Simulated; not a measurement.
Starting structure for F on the 1x1 (10-10) surface of wurtzite ZnO (cut with top plane O + Zn), one in a 2x1 cell, started at the site 'top Zn #2'.

```xyz
33
Lattice="6.5590 0.0000 0.0000 0.0000 5.2938 0.0000 0.0000 0.0000 28.5000" Properties=species:S:1:pos:R:3 pbc="T T T"
O      1.6397     1.9980     9.5337
O      4.9192     1.9980     9.5337
Zn     1.6397     5.4592     9.8703
Zn     4.9192     5.4592     9.8703
O      0.0000     4.6170    10.4747
O      3.2795     4.6170    10.4747
Zn     0.0000     2.6193    10.3425
Zn     3.2795     2.6193    10.3425
O      0.0000     1.9680    12.3364
O      3.2795     1.9680    12.3364
Zn     0.0000     5.2726    12.4339
Zn     3.2795     5.2726    12.4339
O      1.6397     4.6064    13.3227
O      4.9192     4.6064    13.3227
Zn     1.6397     2.5965    13.2567
Zn     4.9192     2.5965    13.2567
O      1.6397     1.9595    15.1773
O      4.9192     1.9595    15.1773
Zn     1.6397     5.2434    15.2433
Zn     4.9192     5.2434    15.2433
O      0.0000     4.6149    16.1636
O      3.2795     4.6149    16.1636
Zn     0.0000     2.6257    16.0661
Zn     3.2795     2.6257    16.0661
O      0.0000     1.9701    18.0253
O      3.2795     1.9701    18.0253
Zn     0.0000     5.2662    18.1575
Zn     3.2795     5.2662    18.1575
O      1.6397     4.6449    18.9663
O      4.9192     4.6449    18.9663
Zn     1.6397     2.8123    18.6297
Zn     4.9192     2.8123    18.6297
F      3.2795     5.2662    19.9863
```

These are PBE (plane waves to 420 eV, PAW) values and carry that method's errors.

Slab: 33 atoms, 9.4 Å thick at the start under the adsorbate (thin: gaps and levels are the slab's own); k 3x4x1, smearing 0.01 eV, dipole-corrected; 16 atoms held, the rest relaxed; held to the start's symmetry, so lower structures may exist; spin-polarised, no spin-orbit, no U, no dispersion correction. Held atoms (counted from 1): 1, 2, 3, 4, 5, 6, 7, 8, 9, 10, 11, 12, 13, 14, 15, 16.

Task: Which atoms move most when this structure relaxes, how far, and what energy is gained?

Result: the energy falls by 2.53 eV. At the end it is bonded to 2 Zn. In PBE it is, or lies within 0.03 eV of, the lowest of the starts that converged. Moves over a fifth of the largest (Å, atoms counted from 1):

| atom | Δx | Δy | Δz |
|---|---|---|---|
| F33 | 0.00 | 2.36 | 0.32 |

Path of the relaxation:

```json
[
 {"step": "1", "E − E_final (eV)": "2.532"},
 {"step": "3", "E − E_final (eV)": "1.529"},
 {"step": "6", "E − E_final (eV)": "1.156"},
 {"step": "8", "E − E_final (eV)": "0.773"},
 {"step": "11", "E − E_final (eV)": "0.327"},
 {"step": "13", "E − E_final (eV)": "0.172"},
 {"step": "16", "E − E_final (eV)": "0.002"},
 {"step": "18", "E − E_final (eV)": "0.000"}
]
```
